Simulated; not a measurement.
Start from Nb in the bcc (W type) structure (space group Im-3m, No. 229; a = 3.3027 Å).

The other end (x = 1) is Y in the bcc (W type) structure (space group Im-3m, No. 229; the high-temperature phase of Y, which is hcp at ambient conditions): 33.62 Å³/atom, gap zero.

Level of theory: r2SCAN, PAW, cutoff 500 eV, without spin-orbit coupling.

The change: a fraction x = 0.5 of the Nb sites is given to Y, ordered in a cell of 4 atoms (starting symmetry Cmme) and fully relaxed.

Tabulated Pauling electronegativity and covalent radius: Nb 1.60, 1.64 Å; Y 1.22, 1.90 Å.

Starting cell:

```yaml
crystal:
  lattice:
    - [-1.86183, 1.86183, -1.86183]
    - [1.86183, -1.86183, -1.86183]
    - [-7.44732, -7.44732, 0.00000]
  atoms:
    - { symbol: Nb, position: [0.00000, 0.00000, 0.00000] }
    - { symbol: Y, position: [0.50000, 0.50000, 0.75000] }
    - { symbol: Y, position: [0.00000, 0.00000, 0.50000] }
    - { symbol: Nb, position: [0.50000, 0.50000, 0.25000] }
```

### Question
What happens to the deviation of the volume from the linear and mixing energy?

### Answer
The deviation of the volume from the linear (Vegard-type) interpolation comes out as -4.9 %; the mixing energy comes out as +0.24 eV/atom (to 0.01 eV only: unlike meshes or grids) (against bcc Y, not its ambient hcp phase).

The mixed cell keeps its Cmme symmetry but relaxes to a strongly distorted bcc arrangement: the shortest Nb–Nb distance is 2.61 Å, against 2.86 Å in bcc Nb. Both values belong to this distorted cell.

Each cell is one ordered arrangement of few atoms, which overstates ordering effects compared with a random alloy. Whether these cells are dynamically stable was not tested. All final runs are without spin polarisation. Y has a high density of states at the Fermi level and may be magnetic at this level.
